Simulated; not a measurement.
For AlN (Fm-3m, No. 225, 2 atoms in the cell; start mp-1330; high-pressure phase), r²SCAN (plane waves, PAW) gives:

* **lattice constant a**: 4.038 Å
* **zone-centre TO phonon frequency**: 466 cm⁻¹
* **Voigt–Reuss–Hill shear modulus**: 239 GPa

### Question
What does HSE06 (PAW) give for the same quantities?

### Answer

- lattice constant a: 4.030 Å (drops by 0.2 %)
- zone-centre TO phonon frequency: 473 cm⁻¹ (rises by 1.5 %)
- Voigt–Reuss–Hill shear modulus: 242 GPa (rises by 1.3 %)

Changes are worked out from the printed values.

Unless a cell is named, each level is at its own relaxed cell (r²SCAN 8.23, HSE06 8.18 Å³/atom).

Caveats: the relaxation kept the start's symmetry; the phonons at Γ, X and L show no imaginary mode at either level. The program's density-functional and Hartree–Fock values are scalar-relativistic unless marked +SOC, with PAW data made under PBE.

A start named mp-… is a Materials Project structure, which need not be a measured phase.
